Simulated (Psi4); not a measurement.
Psi4 1.11, M06-2X/def2-svp: Ga(Cl)(Et)2 (C[CH2][Ga]([Cl])[CH2]C), 16 atoms. The geometry is a generated start, not checked to be a minimum at this level.

```json
{
  "task": "gradient",
  "method": "m06-2x",
  "basis": "def2-svp",
  "memory": "7 GB",
  "scf_type": "df (default)",
  "guess": "auto, which took SAD (default)",
  "diis_max_vecs": "10 (default)",
  "scf_initial_accelerator": "adiis (default)",
  "e_convergence": "1e-08 (default)",
  "d_convergence": "1e-08 (default)",
  "basis functions (reference run)": "156",
  "grid points (reference run)": "2886570"
}
```

```xyz
16

Ga     0.3446     0.6253     0.2303
Cl     1.5881     2.3326     0.1799
C     -0.7887     0.2565    -1.4713
C     -1.0630     1.5497    -2.2414
H     -1.7286    -0.2254    -1.1824
H     -0.2517    -0.4520    -2.1137
H     -0.1258     2.0456    -2.5020
H     -1.6525     2.2413    -1.6374
H     -1.6099     1.3466    -3.1629
C      0.4316    -0.4983     1.9757
C      0.9829    -1.9092     1.7475
H     -0.5649    -0.5650     2.4269
H      1.0721     0.0489     2.6806
H      2.0191    -1.8677     1.4066
H      0.3984    -2.4397     0.9926
H      0.9484    -2.4893     2.6712
```
Charge 0, spin multiplicity 1.

Yardstick: the run with dft_radial_points = 200, dft_spherical_points = 974, dft_pruning_scheme = none (default), which is not proven converged either. One run each, on a shared machine, so no times are given.

Settings tried, all else as in the reference:
- dft_radial_points = 150, dft_spherical_points = 770
- dft_radial_points = 75 (default), dft_spherical_points = 302 (default)
- dft_radial_points = 99, dft_spherical_points = 590, dft_pruning_scheme = treutler
- dft_radial_points = 35, dft_spherical_points = 110
- dft_radial_points = 99, dft_spherical_points = 590, dft_pruning_scheme = robust
- dft_radial_points = 50, dft_spherical_points = 194
- dft_radial_points = 25, dft_spherical_points = 50
- dft_radial_points = 75 (default), dft_spherical_points = 302 (default), dft_pruning_scheme = robust
- dft_radial_points = 75 (default), dft_spherical_points = 434
- dft_radial_points = 75 (default), dft_spherical_points = 302 (default), dft_pruning_scheme = treutler
- dft_radial_points = 99, dft_spherical_points = 590

Task: Which of these stay within 0.10 meV/atom in energy, 1.0 meV/Å in forces (largest component) of the reference run?

Result: Within it: dft_radial_points = 150, dft_spherical_points = 770. Outside: dft_radial_points = 99, dft_spherical_points = 590; dft_radial_points = 99, dft_spherical_points = 590, dft_pruning_scheme = robust; dft_radial_points = 75 (default), dft_spherical_points = 434; dft_radial_points = 75 (default), dft_spherical_points = 302 (default); dft_radial_points = 75 (default), dft_spherical_points = 302 (default), dft_pruning_scheme = robust; dft_radial_points = 75 (default), dft_spherical_points = 302 (default), dft_pruning_scheme = treutler; dft_radial_points = 99, dft_spherical_points = 590, dft_pruning_scheme = treutler; dft_radial_points = 50, dft_spherical_points = 194; dft_radial_points = 35, dft_spherical_points = 110; dft_radial_points = 25, dft_spherical_points = 50.

```json
[
 {"setting": "the reference", "grid points": "2886570", "energy against the reference": "—", "difference in forces (largest component)": "—"},
 {"setting": "dft_radial_points = 150, dft_spherical_points = 770", "grid points": "1723133", "energy against the reference": "−0.0061 meV/atom", "difference in forces (largest component)": "0.41 meV/Å"},
 {"setting": "dft_radial_points = 99, dft_spherical_points = 590", "grid points": "874296", "energy against the reference": "+0.017 meV/atom", "difference in forces (largest component)": "4.0 meV/Å"},
 {"setting": "dft_radial_points = 99, dft_spherical_points = 590, dft_pruning_scheme = robust", "grid points": "610286", "energy against the reference": "+0.017 meV/atom", "difference in forces (largest component)": "4.0 meV/Å"},
 {"setting": "dft_radial_points = 75 (default), dft_spherical_points = 434", "grid points": "490327", "energy against the reference": "−1.9 meV/atom", "difference in forces (largest component)": "15 meV/Å"},
 {"setting": "dft_radial_points = 75 (default), dft_spherical_points = 302 (default)", "grid points": "341521", "energy against the reference": "−2.0 meV/atom", "difference in forces (largest component)": "17 meV/Å"},
 {"setting": "dft_radial_points = 75 (default), dft_spherical_points = 302 (default), dft_pruning_scheme = robust", "grid points": "233501", "energy against the reference": "−2.0 meV/atom", "difference in forces (largest component)": "17 meV/Å"},
 {"setting": "dft_radial_points = 75 (default), dft_spherical_points = 302 (default), dft_pruning_scheme = treutler", "grid points": "187037", "energy against the reference": "−1.2 meV/atom", "difference in forces (largest component)": "43 meV/Å"},
 {"setting": "dft_radial_points = 99, dft_spherical_points = 590, dft_pruning_scheme = treutler", "grid points": "453230", "energy against the reference": "+0.78 meV/atom", "difference in forces (largest component)": "46 meV/Å"},
 {"setting": "dft_radial_points = 50, dft_spherical_points = 194", "grid points": "148581", "energy against the reference": "+15 meV/atom", "difference in forces (largest component)": "160 meV/Å"},
 {"setting": "dft_radial_points = 35, dft_spherical_points = 110", "grid points": "59184", "energy against the reference": "−5.1 meV/atom", "difference in forces (largest component)": "1400 meV/Å"},
 {"setting": "dft_radial_points = 25, dft_spherical_points = 50", "grid points": "19308", "energy against the reference": "+200 meV/atom", "difference in forces (largest component)": "1000 meV/Å"}
]
```

Total energies are compared; such shifts often cancel in part in energy differences. The gradients leave out the derivatives of the grid weights. The tolerance is a choice made for this comparison.
